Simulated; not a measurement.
Start from Tm in the hcp (Mg type) structure (space group P6_3/mmc, No. 194; a = 3.6726 Å, c = 6.0016 Å; ferromagnetic; relaxed with 0.1 eV smearing). Axes: x lies along a and z along c of the hexagonal cell.

Level of theory: plane-wave PAW DFT at the PBE level (unnamed code 420 eV), no spin-orbit coupling.

Strains are applied to the cell and any free atomic positions relax; under stress the whole cell relaxes.

One change was made to it. Results:

```tsv
quantity	base	after
shortest interatomic distance	3.673 Å	3.584 Å
energy relative to the base (free energy F)	0 meV/atom	+8.5 meV/atom
```

Problem. Which of these changes matches the shifts?
A. isotropic strain −2.33 %
B. uniaxial stress, 2 GPa tension along z
C. uniaxial stress, 2 GPa compression along z
D. isotropic strain −0.23 %

Solution. C, uniaxial stress, 2 GPa compression along z. For comparison, the energy relative to the base in the other runs: uniaxial stress, 2 GPa tension along z gives +11 meV/atom; isotropic strain −2.33 % gives +11 meV/atom; isotropic strain −0.23 % gives +0.1 meV/atom.

The magnetic state is the one reached from the starting moments; the real material's order can differ, and small cells can't hold many antiferromagnetic ones. The 4f electrons are in the valence with no U, and the site moment of about 1.2 μB points to a nearly divalent, 4f¹³-like state. Real Tm metal is trivalent (4f¹²), so the cell here is too large and too soft, and the shifts under load are not those of the real metal. Stability under load was not tested beyond the relaxation.
